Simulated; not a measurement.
# TaS2: element substitutions

Base system: TaS$_{2}$ in the CdI2 type structure (space group P-3m1, No. 164).

Space group P-3m1 (No. 164); a = 3.2747 Å, b = 3.2747 Å, c = 5.5877 Å, α = 90.00°, β = 90.00°, γ = 120.00°

| atom | site | symmetry | x | y | z |
|---|---|---|---|---|---|
| Ta | 1a | -3m. | 0.0000 | 0.0000 | 0.0000 |
| S | 2d | 3m. | 0.3333 | 0.6667 | 0.2774 |

Each row replaces one element on all its sites; cell and atoms are relaxed.

Method: PBEsol-D3(BJ), without spin-orbit coupling.

| case | density | c/a ratio |
|---|---|---|
| base | 7.84 g/cm³ | 1.706 |
| S → P | 9.34 g/cm³ | 1.734 |
| S → Se | 9.56 g/cm³ | 1.761 |
| S → Si | 8.98 g/cm³ | 2.112 |
| Ta → Hf | 6.63 g/cm³ | 1.572 |

A substituted structure can be a hypothetical phase: it was relaxed in the symmetry of its start and not tested for stability. All five were run without spin polarisation, though TaS2, TaP2, TaSe2 and TaSi2 have an odd electron count. For TaSi2 the program warned that a D3 coordination switch lies within reach, so dispersion energies are less smooth there.
